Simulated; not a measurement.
Starting structure for Cl on the 1x1 (110) surface of 3C silicon carbide (cut with top plane C + Si), one in a 2x2 cell, started at the site 'over C at depth 1.5 Å'.

Host crystal: 3C silicon carbide, with a band gap (PBE, scalar-relativistic without spin-orbit coupling).

```xyz
49
Lattice="6.1943 0.0000 0.0000 0.0000 8.7600 0.0000 0.0000 0.0000 27.0000" Properties=species:S:1:pos:R:3 pbc="T T T"
C      0.0000     3.2273     9.6400
C      0.0000     7.6073     9.6400
C      3.0971     3.2273     9.6400
C      3.0971     7.6073     9.6400
Si     1.5486     2.3762     9.8826
Si     1.5486     6.7562     9.8826
Si     4.6457     2.3762     9.8826
Si     4.6457     6.7562     9.8826
C      1.5486     1.0384    11.1621
C      1.5486     5.4184    11.1621
C      4.6457     1.0384    11.1621
C      4.6457     5.4184    11.1621
Si     0.0000    -0.0299    11.1216
Si     0.0000     4.3501    11.1216
Si     3.0971    -0.0299    11.1216
Si     3.0971     4.3501    11.1216
C      0.0000     3.2647    12.7216
C      0.0000     7.6447    12.7216
C      3.0971     3.2647    12.7216
C      3.0971     7.6447    12.7216
Si     1.5486     2.1693    12.7410
Si     1.5486     6.5493    12.7410
Si     4.6457     2.1693    12.7410
Si     4.6457     6.5493    12.7410
C      1.5486     1.0745    14.2783
C      1.5486     5.4545    14.2783
C      4.6457     1.0745    14.2783
C      4.6457     5.4545    14.2783
Si     0.0000    -0.0209    14.2591
Si     0.0000     4.3591    14.2591
Si     3.0971    -0.0209    14.2591
Si     3.0971     4.3591    14.2591
C      0.0000     3.2281    15.8378
C      0.0000     7.6081    15.8378
C      3.0971     3.2281    15.8378
C      3.0971     7.6081    15.8378
Si     1.5486     2.1597    15.8784
Si     1.5486     6.5397    15.8784
Si     4.6457     2.1597    15.8784
Si     4.6457     6.5397    15.8784
C      1.5486     1.0368    17.3600
C      1.5486     5.4168    17.3600
C      4.6457     1.0368    17.3600
C      4.6457     5.4168    17.3600
Si     0.0000     0.1858    17.1174
Si     0.0000     4.5658    17.1174
Si     3.0971     0.1858    17.1174
Si     3.0971     4.5658    17.1174
Cl     0.0000     3.2281    18.8400
```

Computed with PBE (plane waves to 420 eV, PAW).

Set-up: 49 atoms, 7.7 Å thick at the start under the adsorbate (thin: gaps and levels are the slab's own); mesh 3x3x1; 0.01 eV smearing; dipole correction on; 24 atoms held, the rest relaxed; symmetry of the start imposed; spin-polarised, no spin-orbit, no U, no dispersion correction. Held atoms (counted from 1): 1, 2, 3, 4, 5, 6, 7, 8, 9, 10, 11, 12, 13, 14, 15, 16, 17, 18, 19, 20, 21, 22, 23, 24.

Which atoms move most when this structure relaxes, how far, and what energy is gained?

the energy falls by 0.99 eV. The run ends with a moment of 1.0 μB a cell. At the end it is bonded to Si. In PBE it is, or lies within 0.03 eV of, the lowest of the starts that converged. Moves over a fifth of the largest (Å, atoms counted from 1):

| atom | Δx | Δy | Δz |
|---|---|---|---|
| Cl49 | 0.00 | 0.26 | 0.44 |
| Si46 | 0.00 | -0.14 | 0.32 |

Path of the relaxation:

```
step  E − E_final (eV)
----  ----------------
1                0.995
2                0.258
3                0.075
4                0.007
5                0.001
6                0.000
7                0.000
```
